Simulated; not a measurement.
## A computed series for InSe: thickness series

The parent structure is InSe in the beta-GaS type structure (space group P6_3/mmc, No. 194; a = 4.032 Å, c = 16.763 Å; layered, stacked along the Cartesian z axis).

Free-standing slabs (2 atom(s) a layer) normal to the stacking axis with 15 Å of vacuum; in-plane cell relaxed.

The values are results of PBE-D3(BJ) (PAW; 420 eV plane waves; no spin-orbit coupling), earlier PAW set, not measurements.

Notes on the quantities. excess energy per area of both faces: slab less bulk energy over the cell's area: twice a surface energy; uncertain by up to 0.07 J/m²; layer's space group: with vacuum.

| case | in-plane lattice parameter a | band gap | shortest interatomic distance | excess energy per area of both faces | layer's space group |
|---|---|---|---|---|---|
| base | 4.032 Å | 0.37 eV | 2.660 Å | – | – |
| 1 layer | 4.199 Å | zero | 2.717 Å | 1.36 J/m² | P3m1 (No. 156) |
| 2 layers | 4.028 Å | 1.63 eV | 2.662 Å | 0.30 J/m² | P-6m2 (No. 187) |
| 3 layers | 4.071 Å | zero | 2.673 Å | 1.5 J/m² | P3m1 (No. 156) |

The excess energy carries the mismatch between the slab's and the bulk's meshes. Stability against distortions was not tested. All final runs are without spin polarisation.
